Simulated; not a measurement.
The reference is Yb in the fcc (Cu type) structure (space group Fm-3m, No. 225; a = 5.0674 Å; relaxed with 0.1 eV smearing).

Computed with PBEsol (PAW, no SOC), earlier PAW set.

Base values:

The band gap is zero. The pressure comes out as 0.0 GPa.

The change: every lattice vector is shortened by 4.69 %, atoms relaxed at fixed cell.

### Question
How does this affect the energy relative to the base, band gap and pressure?

### Answer
The energy rises by 47 meV/atom; the band gap stays zero; the pressure goes from zero to 3.9 GPa.

The state of the 4f shell was not checked for lower solutions. The compressed cell carries an imposed strain. Whether these cells are dynamically stable was not tested. An earlier spin-polarised relaxation of the fcc cell lost its starting moment, as expected for the filled 4f shell of divalent Yb. The final runs are not spin-polarised.
